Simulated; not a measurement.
## Al2Au: response to strain

Start from Al2Au (space group Fm-3m, No. 225; relaxed with 0.1 eV smearing).

```xyz
3
Lattice="0.0000 3.0305 3.0305 3.0305 0.0000 3.0305 3.0305 3.0305 0.0000" Properties=species:S:1:pos:R:3 pbc="T T T"
Al     1.5153     1.5153     1.5153
Al     4.5458     4.5458     4.5458
Au     0.0000     0.0000     0.0000
```

Cartesian axes are those of the cell as printed.

Strains are applied to the cell and any free atomic positions relax; under biaxial strain the out-of-plane vector relaxes too.

Level of theory: PBE, spin-orbit coupling left out.

| biaxial strain, plane normal [111], relaxed out of plane (%) | out-of-plane strain (%) |
|---|---|
| -2.5 | 2.32 |
| -2.08 | ? |
| -1.67 | 1.50 |
| -1.25 | 1.10 |
| -0.83 | 0.72 |
| -0.42 | 0.35 |
| 0 | 0.00 |

Q: Fit ε⊥ = −νε + γε² (strains in %) to the rows shown and predict the withheld row.

A: Least squares on the printed values gives ν = 0.83 (the biaxial Poisson response) and γ = 0.038 (largest residual 0.01 %); this predicts 1.90 %, and the run gives 1.90 %, in agreement.

Whether these cells are dynamically stable was not tested.
